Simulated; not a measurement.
```yaml
crystal:
  lattice:
    - [3.21814, 0.00000, 0.00000]
    - [-1.60907, 2.78699, 0.00000]
    - [0.00000, 0.00000, 47.79971]
  atoms:
    - { symbol: Mg, position: [0.33333, 0.66667, 0.99815] }
    - { symbol: O, position: [0.33333, 0.66667, 0.03983] }
    - { symbol: Mg, position: [0.66667, 0.33333, 0.05349] }
    - { symbol: O, position: [0.66667, 0.33333, 0.09514] }
    - { symbol: Mg, position: [0.33333, 0.66667, 0.10879] }
    - { symbol: O, position: [0.33333, 0.66667, 0.15044] }
    - { symbol: Mg, position: [0.66667, 0.33333, 0.16409] }
    - { symbol: O, position: [0.66667, 0.33333, 0.20574] }
    - { symbol: Mg, position: [0.33333, 0.66667, 0.21940] }
    - { symbol: O, position: [0.33333, 0.66667, 0.26104] }
    - { symbol: Mg, position: [0.66667, 0.33333, 0.27470] }
    - { symbol: O, position: [0.66667, 0.33333, 0.31634] }
    - { symbol: Mg, position: [0.33333, 0.66667, 0.33000] }
    - { symbol: O, position: [0.33333, 0.66667, 0.37164] }
    - { symbol: Mg, position: [0.66667, 0.33333, 0.38530] }
    - { symbol: O, position: [0.66667, 0.33333, 0.42694] }
    - { symbol: Mg, position: [0.33333, 0.66667, 0.44060] }
    - { symbol: O, position: [0.33333, 0.66667, 0.48225] }
    - { symbol: Mg, position: [0.66667, 0.33333, 0.49590] }
    - { symbol: O, position: [0.66667, 0.33333, 0.53755] }
    - { symbol: Mg, position: [0.33333, 0.66667, 0.55120] }
    - { symbol: O, position: [0.33333, 0.66667, 0.59285] }
    - { symbol: Mg, position: [0.66667, 0.33333, 0.60650] }
    - { symbol: O, position: [0.66667, 0.33333, 0.64815] }
    - { symbol: Mg, position: [0.33333, 0.66667, 0.66187] }
    - { symbol: O, position: [0.33333, 0.66667, 0.70361] }
    - { symbol: Zn, position: [0.66667, 0.33333, 0.71830] }
    - { symbol: O, position: [0.66667, 0.33333, 0.76016] }
    - { symbol: Zn, position: [0.33333, 0.66667, 0.77451] }
    - { symbol: O, position: [0.33333, 0.66667, 0.81641] }
    - { symbol: Zn, position: [0.66667, 0.33333, 0.83076] }
    - { symbol: O, position: [0.66667, 0.33333, 0.87267] }
    - { symbol: Zn, position: [0.33333, 0.66667, 0.88701] }
    - { symbol: O, position: [0.33333, 0.66667, 0.92893] }
    - { symbol: Zn, position: [0.66667, 0.33333, 0.94335] }
    - { symbol: O, position: [0.66667, 0.33333, 0.98516] }
```

Values marked by level come from PBE (plane waves to 420 eV, PAW); HSE06 (plane waves to 420 eV, PAW). Geometries and values that name no level are of the first. Scalar-relativistic, without spin–orbit coupling; PBE gaps are too small against experiment. Its k-point mesh 9×9×1, Fermi–Dirac width 0.01 eV. HSE06 ran on meshes of its own (9×9×4); its edges and gaps are taken over the mesh and over extra points off it, mostly where PBE has its edges.

Problem. This cell holds two materials in layers. Name them, and give its gap and band alignment.

Solution. A (0001) superlattice of 13 layers of MgO and 5 of ZnO (both in the wurtzite type), in-plane lattice that of GaN; the cell holds Mg13O18Zn5 (MgO held in this type, which need not be the stable form). Offsets are the edge of ZnO less that of MgO.
| Item | Value |
|---|---|
| strain of bulk ZnO held on this lattice, in plane and along the normal | -1.87 %, then +1.69 % |
| PBE gap of the superlattice over the mesh and listed points off it | 1.11 eV |
| slope of the mean potential energy in MgO | +1.2 MV/cm × e |
| slope of the mean potential energy in ZnO | -2.9 MV/cm × e |
| valence offset, ZnO less MgO (PBE) | +1.26 eV |
| valence offset, ZnO less MgO (HSE06 edges on the PBE line-up) | +1.24 eV |
| conduction offset, ZnO less MgO (HSE06 edges on the PBE line-up) | -1.73 eV |
| alignment (HSE06 edges on the PBE line-up) | type I (straddling) |
